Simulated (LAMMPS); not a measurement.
One boundary with several potentials: a symmetric tilt boundary about [1-10] in Ni (fcc), boundary plane (331) of one grain on (-3-31) of the other, Σ19.

Interatomic potentials used:
- EAM-type CuNi.eam.alloy: classical force field (static), pair style eam/alloy, file CuNi.eam.alloy (LAMMPS); Onat and Durukanoglu, J Phys Cond Matt, 26, 035404 (2014)
- EAM-type NiAlH_jea.eam.alloy: classical force field (static), pair style eam/alloy, file NiAlH_jea.eam.alloy (LAMMPS); Moody and Baskes, Modell Sim Mater Sci Eng, 3, 289-307 (1995)
- EAM-type smf7: classical force field (static), pair style eam, the elements' _smf7.eam files (smf7) (LAMMPS); Foiles, Phys Rev B 32, 7685 (1985)
- EAM-type universal-3 set of Foiles, Baskes and Daw: classical force field (static), pair style eam, the elements' _u3.eam files (universal-3 set of Foiles, Baskes and Daw) (LAMMPS); Foiles et al, Phys Rev B, 33, 7983 (1986)

```tsv
potential	energy	excess volume	lattice constant
EAM-type CuNi.eam.alloy	1.11 J/m²	0.24 Å	3.520 Å
EAM-type NiAlH_jea.eam.alloy	1.08 J/m²	0.39 Å	3.520 Å
EAM-type smf7	1.27 J/m²	0.25 Å	3.520 Å
EAM-type universal-3 set of Foiles, Baskes and Daw	1.06 J/m²	0.11 Å	3.520 Å
```

Caution (row EAM-type universal-3 set of Foiles, Baskes and Daw): the lowest energy was reached only once, by an anneal at 1296 K, and the next best start gave 1.18 J/m². The other rows' lowest structures did not come from an anneal, so the order of the energies may reflect the search as well as the potentials, and lower structures may have been missed.
